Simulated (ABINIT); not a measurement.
ABINIT run on rock-salt LiCl with Li moved off its site (which lowers the symmetry to I4mm; 2 atoms in the cell): relaxation of the atoms.

Computed with PBEsol, norm-conserving pseudopotentials (PseudoDojo nc-sr-04 PBEsol standard) (plane waves; ABINIT 10.0.3).

Input as run:

```
# LiCl, PseudoDojo nc-sr-04 PBEsol standard
pp_dirpath "./"
pseudos "Li.upf, Cl.upf"
acell 6.8888689210 6.8888689210 6.8888689210
rprim
        -0.0000000000    0.7071067812    0.7071067812
         0.7071067812   -0.0000000000    0.7071067812
         0.7071067812    0.7071067812    0.0000000000
natom 2
ntypat 2
znucl 3 17
typat 1 2
xred
         0.0290960000    0.0290960000    0.9709040000
         0.5000000000    0.5000000000    0.5000000000
ecut 37
occopt 3
tsmear 0.05 eV
nband 10
kptopt 1
ngkpt 7 7 7
nshiftk 1
shiftk 0 0 0
nstep 80
tolvrs 1.0e-12
ionmov 2
ntime 40
tolmxf 0.000972
prtwf 0
prtden 0
prtvol 1
enunit 1
```

Output, abridged:

```
--- !BeginCycle
solver: {iscf: 7, nstep: 80, nline: 4, wfoptalg: 0, }
tolerances: {tolvrs: 1.00E-12, }
...

     iter   Etot(hartree)      deltaE(h)  residm     vres2
 ETOT  1  -23.635043826446    -2.364E+01 4.846E-02 2.600E+01
 ETOT  2  -23.646991922605    -1.195E-02 2.062E-02 2.674E+00
 ETOT  3  -23.647337876770    -3.460E-04 1.108E-02 6.264E-02
 ETOT  4  -23.647341008638    -3.132E-06 2.133E-04 2.757E-03
 ETOT  5  -23.647341084721    -7.608E-08 9.768E-05 2.460E-05
   [... 2 lines left out ...]
 ETOT  8  -23.647341085906    -7.507E-12 4.661E-05 2.317E-09
 ETOT  9  -23.647341085906    -2.665E-13 1.428E-05 3.692E-11
 ETOT 10  -23.647341085906    -9.237E-14 2.085E-05 1.883E-12
 ETOT 11  -23.647341085906     9.237E-14 5.402E-06 4.046E-14
 At SCF step   11       vres2   =  4.05E-14 < tolvrs=  1.00E-12 =>converged.

 Cartesian components of stress tensor (hartree/bohr^3)
  sigma(1 1)=  5.93146698E-05  sigma(3 2)=  0.00000000E+00
  sigma(2 2)=  5.93146698E-05  sigma(3 1)=  0.00000000E+00
  sigma(3 3)=  2.91207016E-05  sigma(2 1)=  0.00000000E+00

---OUTPUT-----------------------------------------------------------------------

 Cartesian coordinates (xcart) [bohr]
  4.87116592883703E+00  4.87116592883703E+00  2.83462887730884E-01
  4.87116592883703E+00  4.87116592883703E+00  4.87116592883703E+00
 Reduced coordinates (xred)
  2.90960000000000E-02  2.90960000000000E-02  9.70904000000000E-01
  5.00000000000000E-01  5.00000000000000E-01  5.00000000000000E-01
 Cartesian forces (fcart) [Ha/bohr]; max,rms= 2.19147E-03 1.26524E-03 (free atoms)
   [... lines left out ...]
 At Broyd/MD step   3, gradients are converged :
 Fermi (or HOMO) energy (eV) =   2.17482   Average Vxc (eV)=  -8.90213
total_energy        : -2.36476039466704E+01
   [... lines left out ...]
...

     1       -0.010619708947     -0.010619708947      0.010619708947
     2        0.010619708947      0.010619708947     -0.010619708947

-Cartesian components of stress tensor (GPa)         [Pressure= -1.6834E+00 GPa]
- sigma(1 1)=  1.70458186E+00  sigma(3 2)=  0.00000000E+00
- sigma(2 2)=  1.70458186E+00  sigma(3 1)=  0.00000000E+00
- sigma(3 3)=  1.64108689E+00  sigma(2 1)=  0.00000000E+00

 Calculation completed.
```

The run converged. 

Summary of the result:
| Item | Value |
|---|---|
| Free energy E − TS | -643.48 eV |
| Top of the valence band (on the code's own zero) | 0.13 eV |
| Gap on the k-point mesh | 6.04 eV |
| Pressure | -1.68 GPa |
| Largest force (vector length) | 0.025 eV/Å |
| Relaxation steps | 3 |

The starting cell has typed, rounded lattice constants, without a prior relaxation at this level. Its lattice was rescaled by up to half a per cent. For this run, on top of that: one atom moved by 0.15 angstrom. The loose force threshold (tolmxf) ended the relaxation before the atoms were fully back in the ideal rock-salt arrangement, so its end is not quite the minimum.

Cost on one core of a shared machine: roughly 2 min.
